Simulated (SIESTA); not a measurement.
Several settings converged on MgH₂ (Cmm2, 6 atoms in the cell)

```
CELL_PARAMETERS angstrom
      4.53356     0.00000     0.00000
      0.00000     4.53356     0.00000
      0.00000     0.00000     3.02906
ATOMIC_POSITIONS crystal
  Mg 0.00000 0.00000 0.01651
  Mg 0.50000 0.50000 0.50000
  H  0.30400 0.30400 0.00000
  H  0.80400 0.19600 0.50000
  H  0.19600 0.80400 0.50000
  H  0.69600 0.69600 0.00000
```

Base method: GGA PBE, numerical atomic orbitals DZP, PseudoDojo PBE standard norm-conserving potentials (rewritten from UPF to PSML) in SIESTA 5.4.2.

Base settings: XC.functional = GGA; XC.authors = PBE; potentials = PseudoDojo PBE standard; PAO.BasisSize = DZP; PAO.EnergyShift = 0.005 Ry; MeshCutoff = 300 Ry; kgrid.MonkhorstPack = 2 2 3; OccupationFunction = FD; ElectronicTemperature = 0.01 eV; MaxSCFIterations = 150.

**The cutoff for other potential files**

Level: DFT, GGA PBE, numerical atomic orbitals DZP, PseudoDojo PBE stringent norm-conserving potentials (rewritten from UPF to PSML).

In this ladder: pseudopotentials = PseudoDojo PBE stringent.

The second cell is the first with its lattice scaled by 0.98.

The k-mesh stays at the base's, so the ladder's end is converged at best in this setting alone.

Only quantities that move along the ladder and can be compared are tabulated; the gap is left out on so coarse a k-mesh.

```tsv
MeshCutoff	free energy less the last step's (meV/atom)	energy of the compressed cell less the first (meV/atom)	pressure (GPa)	largest difference of a force vector from the last step's (eV/Å)
165 Ry (174 Ry used)	-11.94	12.88	1.58	0.099
210 Ry (215 Ry used)	-6.03	12.36	1.44	0.019
255 Ry (271 Ry used)	-2.91	12.04	1.36	0.018
300 Ry (308 Ry used)	-2.59	12.00	1.35	0.002
360 Ry (390 Ry used)	-1.27	11.86	1.33	0.013
450 Ry (482 Ry used)	-0.61	11.79	1.30	0.016
600 Ry (694 Ry used)	0.00	11.73	1.28	0.000
```

State of the free energy at the end of the ladder: still drifting one way, by 1.3 meV/atom over the last two steps, so the last step is no safe reference.

Coarsest MeshCutoff that holds the energy of the compressed cell less the first within 1 meV/atom of the last step, with all finer ones: 210 Ry (215 Ry used); the step before is off by 1.2 meV/atom.

State of the pressure at the end of the ladder: still drifting one way, by 0.04 GPa over the last two steps, so the last step is no safe reference.

The energy difference between the two cells stays within 1 meV/atom of the last step's from 210 Ry on, the total only from 450 Ry on: much of the error is common to both cells and cancels.

Two neighbours can agree and both be off: 255 Ry and 300 Ry differ by 0.33 meV/atom in the free energy, yet lie 2.91 and 2.59 meV/atom from the last step.

**The setting basis size**

Level: DFT, GGA PBE, numerical atomic orbitals TZP, PseudoDojo PBE standard norm-conserving potentials (rewritten from UPF to PSML).

Moved along: PAO.BasisSize.

The second cell is the first with its lattice scaled by 0.98.

The mesh stays at the base's, so the ladder's end is converged at best in this setting alone.

The sets are ordered by size and need not be nested.

Only quantities that move along the ladder and can be compared are tabulated; the gap is left out on so coarse a mesh.

| basis (functions) | energy of the compressed cell less the first (meV/atom) | pressure (GPa) | largest difference of a force vector from the last step's (eV/Å) |
|---|---|---|---|
| SZ (14) | 3.37 | -0.83 | 0.186 |
| DZ (20) | 9.27 | 0.59 | 0.101 |
| SZP (32) | 10.91 | 1.16 | 0.018 |
| DZP (38) | 12.00 | 1.35 | 0.026 |
| TZP (44) | 10.02 | 0.88 | 0.000 |

Coarsest basis (functions) that holds the forces within 0.02 eV/Å: not settled: the last two steps still differ by 0.026 eV/Å, over half the tolerance, so the ladder does not show it.

Coarsest basis (functions) that holds the energy of the compressed cell less the first within 1 meV/atom: not settled: the last two steps still differ by 2.0 meV/atom, over half the tolerance, so the ladder does not show it.

Coarsest basis (functions) that holds the pressure within 1 GPa of the last step, with all finer ones: DZ (20); the step before is off by 1.7 GPa.

On the base run: the starting cell has typed, rounded lattice constants, without a prior relaxation at this level. Its lattice was rescaled by up to half a per cent. One atom was moved a little off its site on purpose. Values carry the incompleteness of an atom-centred basis.

Left out of this page: 1 run of the series failed or unconverged; 1 run of the series unsound by tests on forces, stress, charge or solver warnings.
